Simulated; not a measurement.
System: rock-salt LaSe. Method: r²SCAN+SOC (PAW).

Numerical settings: plane-wave cutoff 560 eV, 16×16×16 k mesh, Fermi–Dirac smearing 0.05 eV, PAW data made under PBE.

Results at a series of volumes:

| V (Å³/atom) | E − E_lowest (meV/atom) | P (GPa) |
|---|---|---|
| 26.757 | 25.97 | 5.16 |
| 27.326 | 11.11 | 3.24 |
| 27.895 | 2.67 | 1.53 |
| 28.465 | 0.00 | 0.00 |
| 29.034 | 2.49 | -1.37 |
| 29.603 | 9.59 | -2.60 |
| 30.173 | 20.83 | -3.70 |

Question: Estimate the bulk modulus from the pressures at 27.895 and 29.034 Å³/atom, and compare it with a fit to all energies.

Answer: B = −V dP/dV. Between V = 27.895 and 29.034 Å³/atom, dP/dV = (-1.37 − (1.53))/(29.034 − 27.895) = -2.55 GPa per Å³/atom; at the midpoint 28.465 Å³/atom this gives B ≈ 72.5 GPa. The third-order Birch–Murnaghan fit gives V0 = 28.465 Å³/atom, B0 = 72.5 GPa, B′ = 4.5, which lies within 1 % of that estimate.

Computed values are for the static lattice.
